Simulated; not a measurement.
We look at the energy of Ga4Ir8O18 over a Ga-richer and an Ir-richer mixed oxide, not over the end members Ga2O3 and Ir2O3. All three cells are model orderings of Ga and Ir on the metal sites of corundum, one ordering for each composition. Reaction: 1/4 Ga5IrO9 (P-3) + 3/4 GaIr5O9 (P3) → Ga2Ir4O9 (P3). The sign is products less reactants. The value is per atom of the right-hand side.

Ga2Ir4O9 (P3), 30 atoms in the cell; this is a cell whose start was taken from, or built on, an entry of a structure database, and that this text hasn't matched to a measured one; spin state with PBE: run without spin, k-point mesh 8×8×3 on the run's own vectors.
```xyz
30
Lattice="5.2077 0.0000 0.0000 -2.6039 4.5100 0.0000 0.0000 0.0000 13.9525" Properties=species:S:1:pos:R:3 pbc="T T T"
Ir     2.6039     1.5033     2.5903
Ga     0.0000     0.0000     2.1047
Ir     0.0000     3.0067     4.4763
Ir     0.0000     3.0067     0.2505
Ga     0.0000     3.0067     7.2397
Ir     2.6039     1.5033     6.7265
Ga     0.0000     0.0000     8.9373
Ga     0.0000     0.0000     4.9108
Ir     0.0000     0.0000    11.8058
Ir     0.0000     3.0067    11.3870
Ir     2.6039     1.5033    13.7411
Ir     2.6039     1.5033     9.5210
O      3.4253     0.1585     1.2140
O      4.4415     1.3430     3.5187
O      3.3578     2.8872     1.2140
O      1.8239     3.1749     3.5187
O      1.0284     1.4644     1.2140
O      1.5462    -0.0079     3.5187
O      0.7481     1.6123     5.8271
O      1.7855     2.8962     8.1105
O      0.8335     4.3518     5.8271
O      1.8068     0.0982     8.1105
O     -1.5817     3.0560     5.8271
O      4.2193     1.5156     8.1105
O     -1.8214     3.1778    10.4062
O     -0.7763     4.3610    12.7892
O      0.7625     1.3438    10.4062
O     -0.7847     1.6573    12.7892
O      3.6627    -0.0115    10.4062
O      1.5610     3.0018    12.7892
```

Ga5IrO9 (P-3), 30 atoms in the cell; this is a cell whose start was taken from, or built on, an entry of a structure database, and that this text hasn't matched to a measured one; spin state with PBE: run without spin, k-point mesh 8×8×3 on the run's own vectors.
```
CELL_PARAMETERS angstrom
      5.10491     0.00000     0.00000
     -2.55245     4.42098     0.00000
      0.00000     0.00000    13.69960
ATOMIC_POSITIONS crystal
  Ga 0.00000 0.00000 0.86014
  Ga 0.33333 0.66667 0.81156
  Ga 0.66667 0.33333 0.97693
  Ga 0.66667 0.33333 0.68312
  Ga 0.66667 0.33333 0.18844
  Ga 0.00000 0.00000 0.13986
  Ga 0.33333 0.66667 0.31688
  Ga 0.33333 0.66667 0.02307
  Ga 0.33333 0.66667 0.52409
  Ga 0.66667 0.33333 0.47591
  Ir 0.00000 0.00000 0.65567
  Ir 0.00000 0.00000 0.34433
  O  0.99443 0.68665 0.75369
  O  0.33311 0.96901 0.91781
  O  0.31335 0.30778 0.75369
  O  0.03099 0.36410 0.91781
  O  0.69222 0.00557 0.75369
  O  0.63590 0.66689 0.91781
  O  0.66689 0.03099 0.08219
  O  0.00557 0.31335 0.24631
  O  0.96901 0.63590 0.08219
  O  0.68665 0.69222 0.24631
  O  0.36410 0.33311 0.08219
  O  0.30778 0.99443 0.24631
  O  0.33897 0.36972 0.41681
  O  0.66103 0.63028 0.58319
  O  0.63028 0.96925 0.41681
  O  0.36972 0.03075 0.58319
  O  0.03075 0.66103 0.41681
  O  0.96925 0.33897 0.58319
```

GaIr5O9 (P3), 30 atoms in the cell; this is a cell whose start was taken from, or built on, an entry of a structure database, and that this text hasn't matched to a measured one; spin state with PBE: run without spin, k-point mesh 8×8×3 on the run's own vectors.
```
CELL_PARAMETERS angstrom
      5.24129     0.00000     0.00000
     -2.62064     4.53909     0.00000
      0.00000     0.00000    13.98215
ATOMIC_POSITIONS crystal
  Ga 0.00000 0.00000 0.19141
  Ir 0.33333 0.66667 0.15146
  Ir 0.66667 0.33333 0.31380
  Ir 0.66667 0.33333 0.01799
  Ir 0.66667 0.33333 0.51380
  Ir 0.00000 0.00000 0.48093
  Ir 0.33333 0.66667 0.64827
  Ga 0.33333 0.66667 0.35150
  Ir 0.33333 0.66667 0.85124
  Ir 0.66667 0.33333 0.81688
  Ir 0.00000 0.00000 0.98818
  Ir 0.00000 0.00000 0.68285
  O  0.99662 0.70082 0.08703
  O  0.32389 0.96275 0.24967
  O  0.29918 0.29580 0.08703
  O  0.03725 0.36114 0.24967
  O  0.70420 0.00338 0.08703
  O  0.63886 0.67611 0.24967
  O  0.65728 0.02647 0.41197
  O  0.99657 0.29713 0.58076
  O  0.97353 0.63082 0.41197
  O  0.70287 0.69944 0.58076
  O  0.36918 0.34272 0.41197
  O  0.30056 0.00343 0.58076
  O  0.33266 0.36844 0.74949
  O  0.66739 0.63274 0.91830
  O  0.63156 0.96423 0.74949
  O  0.36726 0.03465 0.91830
  O  0.03577 0.66734 0.74949
  O  0.96535 0.33261 0.91830
```

Computed with an electronic-structure code (plane waves, PAW), the program's default PAW set, cutoff 420 eV, 500 eV for r2SCAN. The structures are at rest with PBE; other levels are single points on them. HSE06 runs on coarser k-point meshes, mended by the PBE difference between the two meshes. Neutral cells; Fermi-Dirac smearing of at most 0.05 eV in the solids, energies taken to zero width. The lattices are those relaxed with PBE, so at other levels the solids can be strained, which adds to the spread. Larger cells are relaxed from a start prepared with the learned potential CHGNet, on a coarser mesh till forces fall under 0.03 eV/Å, which some starts already meet. A dispersion term (D3(BJ), or D4 for r2SCAN) was computed beside these levels and is taken off wherever the name lacks it. The PAW files were made for PBE and serve at the other functionals too. Space groups of crystals are read within 0.01 Å. Nuclei at rest; no vibrational terms. Cells are local rest points, mostly with their start's symmetry. The runs are scalar-relativistic, without spin-orbit coupling. No Hubbard U is applied.

**Question.** What is the computed value (HSE06)?

**Answer.** 9 meV/atom, for 1/4 Ga5IrO9 (P-3) + 3/4 GaIr5O9 (P3) → Ga2Ir4O9 (P3).

**Question.** How does the value move with the functional?

**Answer.** 
| Method | value (meV/atom) | less HSE06 |
|---|---|---|
| r2SCAN | 12 | 3 |

The levels shown span only 3 meV/atom, too little to tell them apart.

The program is a code for electronic structure.
